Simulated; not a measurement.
Consider PbTe in the rock salt structure (space group Fm-3m, No. 225; a = 6.4420 Å). Axes: x, y, z lie along the cube axes.

Perturbation: strain tensor (xx, yy, zz, yz, xz, xy) = (+0.16, −0.77, −1.16, +0.53, −0.24, −0.66) %; the atoms relax in the strained cell.

Levels (PAW): PBEsol (420 eV, without spin-orbit coupling); r2SCAN (500 eV, no spin-orbit coupling); HSE06 (420 eV, no spin-orbit coupling).

One geometry, relaxed with PBEsol, under each level:

```json
[
 {"level": "PBEsol", "band gap": "0.48 eV", "lowest conduction level above the VBM at special points": "R 0.48 eV; Z 0.49 eV; Y 0.52 eV; X 0.60 eV", "pressure": "0.86 GPa"},
 {"level": "r2SCAN", "band gap": "…", "lowest conduction level above the VBM at special points": "…", "pressure": "…"},
 {"level": "HSE06", "band gap": "0.90 eV", "lowest conduction level above the VBM at special points": "R 0.90 eV; Z 0.91 eV; Y 0.95 eV; Γ 4.48 eV", "pressure": "–"}
]
```

**Question.** Give the withheld r2SCAN results.

**Answer.** 
- r2SCAN, band gap: 0.81 eV
- r2SCAN, lowest conduction level above the VBM at special points: R 0.81 eV; Z 0.82 eV; Y 0.87 eV; X 0.95 eV
- r2SCAN, pressure: 2.94 GPa

Single points use the geometry relaxed with PBEsol. Their cutoffs differ, which shifts pressures a little. The hybrid gap comes from the SCF mesh plus the semilocal run's edge points and a few special points and is an upper bound. Spin-orbit coupling, missing from the scalar runs, can matter with Pb and Te. No phonon test of stability was made. k-point labels follow each cell's own Brillouin zone.
